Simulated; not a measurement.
# zincblende SnC (F-43m) under hydrostatic pressure

Cell and atoms are relaxed with PBEsol to each stress (compression positive); bands and masses by PBE with spin-orbit coupling, rigid bands (plane waves, PAW).

```yaml
crystal:
  lattice:
    - [0.00000, 2.51703, 2.51703]
    - [2.51703, 0.00000, 2.51703]
    - [2.51703, 2.51703, 0.00000]
  atoms:
    - { symbol: Sn, position: [0.00000, 0.00000, 0.00000] }
    - { symbol: C, position: [0.25000, 0.25000, 0.25000] }
```

| stress (GPa) | ln(V/V₀) (%) | gap (eV) | mean mₑ* |
|---|---|---|---|
| -7.50 | 6.47 | 0.416 | - |
| -5.00 | 4.08 | 0.556 | 0.071 |
| -2.50 | 1.94 | 0.680 | 0.084 |
| 0 | 0 | 0.791 | 0.094 |
| 2.50 | -1.78 | 0.889 | 0.104 |
| 5.00 | -3.42 | 0.980 | 0.114 |
| 10.00 | -6.39 | 1.141 | 0.139 |
| 15.00 | -9.03 | 1.262 | 0.32 |

 Masses are conductivity masses at 300 K in electron masses, harmonic means over x, y and z.

**Question.** Estimate the bulk modulus from the two loads next to zero.

**Answer.** B ≈ −Δp/Δln V = 5.00 GPa/3.72 % = 134 GPa (PBEsol), a mean over this interval.

**Question.** How fast does the gap move on either side of zero load?

**Answer.** Under tension, (0.680 − 0.791) eV over -2.50 GPa = 44 meV/GPa, or about -5.7 eV per unit ln V; under compression, (0.889 − 0.791) eV over 2.50 GPa = 39 meV/GPa, or about -5.5 eV per unit ln V. The two slopes part by 5 meV/GPa. That is little for one pair of intervals, but the slope falls from each interval to the next through the whole table, so the gap does bend with pressure. Between 10.00 and 15.00 GPa the mean electron mass goes from 0.139 to 0.32, the mark of other valleys taking the electrons.

Masses are those of dilute carriers in rigid bands with one relaxation time, without polarons. Third decimals of gaps are kept for the arithmetic. Every relaxation keeps the zincblende phase (space group F-43m under this load), so a transition, a distortion that breaks the symmetry or fracture can't show. No bulk compound SnC is known, so this zincblende crystal is hypothetical.

Hypothetical computed structure: SnC (F-43m).
